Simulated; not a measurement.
```xyz
12
Lattice="2.8086 0.0000 0.0000 -1.4043 2.4324 0.0000 0.0000 0.0000 27.5906" Properties=species:S:1:pos:R:3 pbc="T T T"
Pt     0.0000     0.0000     0.0000
Pt     0.0000     1.6216     2.3167
Pt     0.0000     3.2431     4.6054
Pt     0.0000     0.0000     6.8976
Pt     0.0000     1.6216     9.1899
Pt     0.0000     3.2431    11.4786
Pt     0.0000     0.0000    13.7953
Pt     0.0000     3.2431    16.1120
Pt     0.0000     1.6216    18.4007
Pt     0.0000     0.0000    20.6929
Pt     0.0000     3.2431    22.9852
Pt     0.0000     1.6216    25.2739
```

Calculation: PBE (plane waves to 420 eV, PAW). Spin–orbit coupling is left out. Its k-point mesh 27×27×4, Fermi–Dirac width 0.1 eV.

**Question.** This stack holds a planar fault. Which, and at what energy?

**Answer.** 2 × twin boundary in 3C of Pt, layers hccccchccccc; about 145 mJ/m² each.
